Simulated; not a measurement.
ferroelectric LiNbO3: the defect Hf_Li

Method: PBE, PAW (plane waves to 420 eV). Cell: 120 sites, 2×2×1 repeats of a cell of 30 atoms; final energies on a 2×2×2 Γ-centred mesh. Site at the start: the Li site. Energies of charged states are corrected for periodic images (point charge plus alignment at distant sites). Dielectric constants: PBE linear response of the host. Host gap at this level: 3.53 eV. Finite-size and sampling errors can reach tenths of an eV here. PBE underestimates the host's gap, which shifts levels and can delocalise carriers. Spin–orbit coupling is left out, which matters for these heavy elements. Each state is the lowest found from its start.

Charges with a result: +3, +2, +1. Others weren't obtained, and one of them could lie lower, also by skipping a charge.

```csv
charge,moment (μB),point group,largest move off a lattice site (Å),image correction with alignment (eV)
+3,not spin-polarised,C3,0.17,1.28
+2,1.0,–,0.19,0.80
+1†,not spin-polarised,–,0.21,0.38
```

† Not settled in this cell, so no level is given: charge +1: carriers not clearly localised.

Point groups are those of the whole cell at tolerances of 0.03 and 0.1 Å ("near" where only the looser one holds); a dash means that none is given.

Transition levels above the valence-band maximum: ε(+3/+2) = 3.16 eV. The image corrections lower this level by more than its distance from the conduction band, so it doesn't show that the defect is a deep donor: the electron of charge +2 may sit in a shallow or band-like state. With a charge missing or unsettled, this needn't be a thermodynamic level.

Flagged in the runs: a host whose relaxation on this sampling wasn't shown to rest, a strain field that reaches the edge of the cell.

All states together cost around 9 core-hours (rough).
